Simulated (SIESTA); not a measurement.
Worked example: self-consistent single point of ZrZn (Pm-3m, 2 atoms in the cell) in SIESTA.

Computed with SIESTA with GGA PBEsol with spin-orbit coupling, numerical atomic orbitals DZP, PseudoDojo PBEsol fully relativistic norm-conserving potentials (rewritten from UPF to PSML).

```
ZrZn
1.0
    3.26049     0.00000     0.00000
    0.00000     3.26049     0.00000
    0.00000     0.00000     3.26049
Zr Zn
1 1
Direct
  0.50000   0.50000   0.50000
  0.00000   0.00000   0.00000
```

Reference input (self-consistent single point, DFT, GGA PBEsol, numerical atomic orbitals DZP, PseudoDojo PBEsol standard norm-conserving potentials (rewritten from UPF to PSML)): XC.functional = GGA; XC.authors = PBEsol; potentials = PseudoDojo PBEsol standard; PAO.BasisSize = DZP; PAO.EnergyShift = 0.01 Ry; MeshCutoff = 400 Ry; kgrid.MonkhorstPack = 7 7 7; OccupationFunction = FD; ElectronicTemperature = 1160.45 K; MaxSCFIterations = 150; SCF.Mixer.Method = Pulay; SCF.Mixer.Weight = 0.1. This run's input differs from it in these lines:

```diff
@@ -1,2 +1,2 @@
-# files in the folder: Zr.psml Zn.psml (PseudoDojo PBEsol standard)
+# files in the folder: Zr.psml Zn.psml (PseudoDojo PBEsol fully relativistic)
 SystemName  ZrZn
@@ -34,2 +34,7 @@
 ElectronicTemperature        1160.45 K
+Spin                         spin-orbit
+%block DM.InitSpin
+  1 0.00 0.00 0.00
+  2 0.00 0.00 0.00
+%endblock DM.InitSpin
```

Output (repeated stretches shortened):

```
        iscf     Eharris(eV)        E_KS(eV)     FreeEng(eV)     dDmax    Ef(eV) dHmax(eV)
   scf:    1    -6668.739615    -6932.571747    -6932.800590  1.265917 -1.287855 77.318889
     spin moment: {S} , |S| = {   -0.00000   -0.00000    0.00000 }     0.00000
   scf:    2    -7094.558351    -7056.887137    -7056.910321  0.943066 -2.690847 10.870132
     spin moment: {S} , |S| = {    0.00000   -0.00000    0.00000 }     0.00000
   scf:    3    -7058.481647    -7057.733783    -7057.756707  0.056147 -2.769969  7.455580
     spin moment: {S} , |S| = {   -0.00000    0.00000    0.00000 }     0.00000
   [... lines left out ...]
mix: Pulay -- inversion failed, > SVD [rank/size] 5 / 7
   scf:   10    -7058.533994    -7058.533997    -7058.562336  0.000011 -3.176302  0.008879
     spin moment: {S} , |S| = {   -0.00000   -0.00000    0.00000 }     0.00000
   scf:   11    -7058.534018    -7058.534005    -7058.562337  0.000126 -3.176192  0.000344
     spin moment: {S} , |S| = {   -0.00000   -0.00000    0.00000 }     0.00000
mix: Pulay -- inversion failed, > SVD [rank/size] 4 / 7
   scf:   12    -7058.534004    -7058.534004    -7058.562337  0.000004 -3.176201  0.000007
     spin moment: {S} , |S| = {   -0.00000   -0.00000   -0.00000 }     0.00000
SCF Convergence by DM+H criterion
max |DM_out - DM_in|         :     0.0000042987
max |H_out - H_in|      (eV) :     0.0000070424
SCF cycle converged after 12 iterations

Using DM_out to compute the final energy and forces

siesta: E_KS(eV) =            -7058.5340

siesta: E_KS - E_eggbox =     -7058.5340

siesta: Atomic forces (eV/Ang):
     1    0.000000    0.000000    0.000000
     2   -0.000000   -0.000000   -0.000000
   Tot    0.000000    0.000000    0.000000
   Max    0.000000
   Res    0.000000    sqrt( Sum f_i^2 / 3N )
   Max    0.000000    constrained

Stress tensor Voigt[x,y,z,yz,xz,xy] (kbar):        5.72        5.72        5.72       -0.00       -0.00       -0.00
(Free)E + p*V (eV/cell)    -7058.6861
Target enthalpy (eV/cell)    -7058.5623

siesta: Program's energy decomposition (eV):
siesta: Enl(+so)=     -1160.987788
   [... lines left out ...]
siesta: FreeEng =     -7058.562337
   [... lines left out ...]
siesta:     0.003570   -0.000000   -0.000000
siesta:    -0.000000    0.003570   -0.000000
siesta:    -0.000000   -0.000000    0.003570

siesta: Cell volume =         34.661601 Ang**3

siesta: Pressure (static):
siesta:                Solid            Molecule  Units
siesta:          -0.00003889         -0.00003889  Ry/Bohr**3
siesta:          -0.00357031         -0.00357031  eV/Ang**3
siesta:          -5.72026830         -5.72026879  kBar
```

The run converged in 12 iterations. Against the reference run the pressure goes from -0.42 to -0.57 GPa and the spacing between the highest filled and lowest empty levels on the 7 × 7 × 7 mesh moves little (0.175 to 0.176 eV). ZrZn is a metal, so this spacing comes from the coarse mesh and is no band gap. The full log also holds: “initDM: WARNING: atom 2 has a closed-shell and cannot be polarized”.

The starting cell comes from a database of computed structures (which also holds hypothetical and non-ambient phases and stackings), without a prior relaxation at this level. Its lattice was rescaled by a random factor within 2.5 % of one. Values carry the incompleteness of an atom-centred basis.

Cost on one core of a shared machine: roughly 90 s.
